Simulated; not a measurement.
Structures of equal composition on the (000-1) surface of wurtzite GaN (N plane on top): 2x2 Si adatom at H3; 2x2 Si adatom at T4. The slabs share one bottom face, and each structure is named by its start. These are constructed structures in small cells; real faces may alloy, dewet or reconstruct in larger ones, and not all known structures of the face are among them. Slabs of about 14 Å with all that they carry, Fermi-Dirac smearing of 0.025 eV. Bottom of the slabs: H caps. Relaxed from the named starts with such symmetry as they have, on meshes of like density; energies extrapolated to zero smearing; no spin-orbit coupling, no U. Spin-polarised runs, if any, are marked in brackets, and their order is one that fits the cell; the others ran without spin. Where a second, spin-polarised start was run, the lower counts.

Host crystal: wurtzite GaN, with a band gap (PBE, scalar-relativistic without spin-orbit coupling).

Method: r2SCAN, at the PBE geometry (plane waves to 500 eV, PAW).

### Question
Rank these by energy per 1x1 cell (lowest first), as r2SCAN, at the PBE geometry gives it.

### Answer
2x2 Si adatom at H3 (0.000 eV [spin, 1.0 μB a 2x2 cell], gap 1.11 eV on the mesh), 2x2 Si adatom at T4 (0.251 eV [spin, 1.0 μB a 2x2 cell], gap 1.04 eV on the mesh)
